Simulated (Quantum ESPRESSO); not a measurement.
**A self-consistent single point of a (001) slab of LiBr (cut from a parent of space group no. 225; 8 atoms in the cell) with Quantum ESPRESSO**

Computed with PBE, PseudoDojo standard norm-conserving (PBE) pseudopotentials (plane waves; Quantum ESPRESSO).

This input was run:

```fortran
&CONTROL
 calculation = 'scf',
 prefix = 'pwscf',
 outdir = './work',
 pseudo_dir = './',
 tprnfor = .true.,
 tstress = .true.,
/
&SYSTEM
 ibrav = 0,
 nat = 8,
 ntyp = 2,
 ecutwfc = 75,
 occupations = 'smearing',
 smearing = 'mp',
 degauss = 0.0147,
/
&ELECTRONS
 conv_thr = 1.0d-10,
 mixing_beta = 0.3,
/
ATOMIC_SPECIES
Br    79.9040  Br.upf
Li     6.9400  Li.upf
ATOMIC_POSITIONS {angstrom}
Br   -1.831619995    1.895926611    7.672515807
Br    0.102807415    0.022009258    4.965396234
Br   -1.921505250    1.942286209   13.180084481
Br   -0.111582625   -0.077860253   10.401618780
Li    0.008651995   -0.023095089    7.798820438
Li   -2.029195055    2.014108933    5.081217872
Li   -0.002067700    0.025328359   13.205774175
Li   -1.916426487    1.902229822   10.366972213
K_POINTS {automatic}
5 4 1  0 0 0
CELL_PARAMETERS {angstrom}
   3.850465000     0.000000000     0.000000000
  -3.850465000     3.850465000     0.000000000
   0.000000000     0.000000000    18.168100000
```

Log, with long lists cut:

```
     G-vector sticks info
     --------------------
     sticks:   dense  smooth     PW     G-vecs:    dense   smooth      PW
     Sum        1265    1265    365               159493   159493   24801

     bravais-lattice index     =            0
     lattice parameter (alat)  =       7.2763  a.u.
     unit-cell volume          =    1817.7430 (a.u.)^3
     number of atoms/cell      =            8
     number of atomic types    =            2
     number of electrons       =        40.00
     number of Kohn-Sham states=           24
     kinetic-energy cutoff     =      75.0000  Ry
     charge density cutoff     =     300.0000  Ry
     scf convergence threshold =      1.0E-10
     mixing beta               =       0.3000
     number of iterations used =            8  plain     mixing
     Exchange-correlation= PBE
                           (   1   4   3   4   0   0   0)

     crystal axes: (cart. coord. in units of alat)
               a(1) = (   1.000000   0.000000   0.000000 )
               a(2) = (  -1.000000   1.000000   0.000000 )
               a(3) = (   0.000000   0.000000   4.718417 )

     reciprocal axes: (cart. coord. in units 2 pi/alat)
               b(1) = (  1.000000  1.000000 -0.000000 )
               b(2) = (  0.000000  1.000000  0.000000 )
               b(3) = (  0.000000 -0.000000  0.211935 )

     ./Br.upf
     Pseudo is Norm-conserving + core correction, Zval =  7.0
     Using radial grid of 1098 points,  6 beta functions with:

     ./Li.upf
     Pseudo is Norm-conserving, Zval =  3.0
     Using radial grid of 1944 points,  4 beta functions with:

     atomic species   valence    mass     pseudopotential
     Br                7.00    79.90400     Br( 1.00)
     Li                3.00     6.94000     Li( 1.00)

     No symmetry found

   Cartesian axes

     site n.     atom                  positions (alat units)
         1        Br     tau(   1) = (  -0.4756880   0.4923890   1.9926206  )
         2        Br     tau(   2) = (   0.0267000   0.0057160   1.2895576  )
         3        Br     tau(   3) = (  -0.4990320   0.5044290   3.4229851  )
         4        Br     tau(   4) = (  -0.0289790  -0.0202210   2.7013929  )
         5        Li     tau(   5) = (   0.0022470  -0.0059980   2.0254230  )
         6        Li     tau(   6) = (  -0.5270000   0.5230820   1.3196375  )
         7        Li     tau(   7) = (  -0.0005370   0.0065780   3.4296570  )
         8        Li     tau(   8) = (  -0.4977130   0.4940260   2.6923949  )

     number of k points=    33  Methfessel-Paxton smearing, width (Ry)=  0.0147
                       cart. coord. in units 2pi/alat
        k(    1) = (   0.0000000   0.0000000   0.0000000), wk =   0.1000000
        k(    2) = (   0.0000000   0.2500000   0.0000000), wk =   0.1000000
        k(    3) = (   0.0000000  -0.5000000   0.0000000), wk =   0.0500000
   [... 30 lines left out ...]

     Dense  grid:   159493 G-vectors     FFT dimensions: (  45,  60, 192)

     Initial potential from superposition of free atoms

     starting charge      39.9817, renormalised to      40.0000

     negative rho (up, down):  2.506E-08 0.000E+00

     Self-consistent Calculation

     iteration #  1     ecut=    75.00 Ry     beta= 0.30
     Davidson diagonalization with overlap
     ethr =  1.00E-02,  avg # of iterations =  6.4

     Threshold (ethr) on eigenvalues was too large:
     Diagonalizing with lowered threshold

     Davidson diagonalization with overlap
     ethr =  2.79E-04,  avg # of iterations =  4.6

     negative rho (up, down):  1.278E-08 0.000E+00

     total energy              =    -184.38059878 Ry
     estimated scf accuracy    <       0.10318465 Ry

     iteration #  2     ecut=    75.00 Ry     beta= 0.30
     Davidson diagonalization with overlap
     ethr =  2.58E-04,  avg # of iterations =  2.7

     total energy              =    -184.38419419 Ry
     estimated scf accuracy    <       0.02271904 Ry

     iteration #  3     ecut=    75.00 Ry     beta= 0.30
     Davidson diagonalization with overlap
     ethr =  5.68E-05,  avg # of iterations =  6.2

     total energy              =    -184.38778279 Ry
     estimated scf accuracy    <       0.00334014 Ry

   [... 8 blocks of this kind left out ...]

     iteration # 12     ecut=    75.00 Ry     beta= 0.30
     Davidson diagonalization with overlap
     ethr =  2.70E-12,  avg # of iterations =  3.0

     total energy              =    -184.38833075 Ry
     estimated scf accuracy    <          1.5E-10 Ry

     iteration # 13     ecut=    75.00 Ry     beta= 0.30
     Davidson diagonalization with overlap
     ethr =  3.63E-13,  avg # of iterations =  2.1

     End of self-consistent calculation

          k = 0.0000 0.0000 0.0000 ( 19867 PWs)   bands (ev):

   -45.9456 -45.5273 -45.3500 -45.3328 -14.6513 -14.3617 -14.1586 -13.7778
    -3.8979  -2.9862  -2.2638  -2.2370  -2.0443  -1.8717  -1.8627  -1.5283
    -1.5149  -1.3471  -1.1442  -1.1065   3.4962   4.1109   4.8736   5.3596

          k = 0.0000 0.2500 0.0000 ( 19894 PWs)   bands (ev):

   -45.9454 -45.5270 -45.3498 -45.3325 -14.5050 -14.2628 -14.1262 -13.7278
    -3.7226  -3.4506  -2.9230  -2.8419  -2.3456  -2.0339  -1.9740  -1.6699
    -1.5126  -1.4130  -1.2965  -1.0400   4.2213   4.6880   5.0596   5.6146

   [... 31 blocks of this kind left out ...]

     the Fermi energy is     1.2602 ev

!    total energy              =    -184.38833075 Ry
     estimated scf accuracy    <          3.6E-11 Ry
     smearing contrib. (-TS)   =       0.00000000 Ry
     internal energy E=F+TS    =    -184.38833075 Ry

     The total energy is F=E-TS. E is the sum of the following terms:
     one-electron contribution =    -404.77344482 Ry
     hartree contribution      =     206.20216509 Ry
     xc contribution           =     -55.18904619 Ry
     ewald contribution        =      69.37199516 Ry

     convergence has been achieved in  13 iterations

     Forces acting on atoms (cartesian axes, Ry/au):

     atom    1 type  1   force =    -0.00516433    0.00028345    0.00701363
     atom    2 type  1   force =    -0.00531369    0.00108877   -0.00708505
     atom    3 type  1   force =    -0.00190132   -0.00153646    0.00925432
     atom    4 type  1   force =     0.00847892    0.00415713    0.00574068
     atom    5 type  2   force =     0.00197572    0.00006357   -0.00959872
     atom    6 type  2   force =     0.00469835   -0.00242833    0.00232887
     atom    7 type  2   force =     0.00005762   -0.00031745   -0.01027139
     atom    8 type  2   force =    -0.00283127   -0.00131069    0.00261765

     Total force =     0.024919     Total SCF correction =     0.000017

          total   stress  (Ry/bohr**3)                   (kbar)     P=        1.52
  -0.00000029  -0.00000230   0.00000813           -0.04       -0.34        1.20
  -0.00000230   0.00000193   0.00000099           -0.34        0.28        0.15
   0.00000813   0.00000099   0.00002937            1.20        0.15        4.32

   JOB DONE.
```

The run converged in 13 iterations.

The starting cell comes from a database of computed structures (which also holds hypothetical and non-ambient phases and stackings), without a prior relaxation at this level. The slab is cut from that crystal, and its faces are unrelaxed. Its atoms were displaced at random. Spin polarisation is off, though cut faces can carry moments; a gap of a slab can lie between surface states.

Cost on one core of a shared machine: roughly 5 min.
